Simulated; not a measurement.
Cubic perovskite TlCdF3, treated with RPBE (plane waves, PAW).

Settings: plane-wave cutoff 520 eV, 8×8×8 k mesh, Fermi–Dirac smearing 0.01 eV, scalar-relativistic PAW data made under PBE.

Results at a series of volumes:

| V (Å³/atom) | E − E_lowest (meV/atom) |
|---|---|
| 18.096 | 11.19 |
| 18.482 | 4.77 |
| 18.867 | 1.15 |
| 19.252 | 0.00 |
| 19.637 | 1.06 |
| 20.022 | 4.08 |
| 20.407 | 8.84 |

What bulk modulus B0 and pressure derivative B′ does a third-order Birch–Murnaghan fit give?

V0 = 19.252 Å³/atom, B0 = 45.8 GPa, B′ = 4.9 (fit to the energies at full precision).

Note: the cell is over a tenth larger than the published one: the level's own overestimate first of all, though another phase or state, or a fault of the published cell, is possible.

Spin–orbit coupling is not included; it can shift volumes and moduli of such heavy elements.
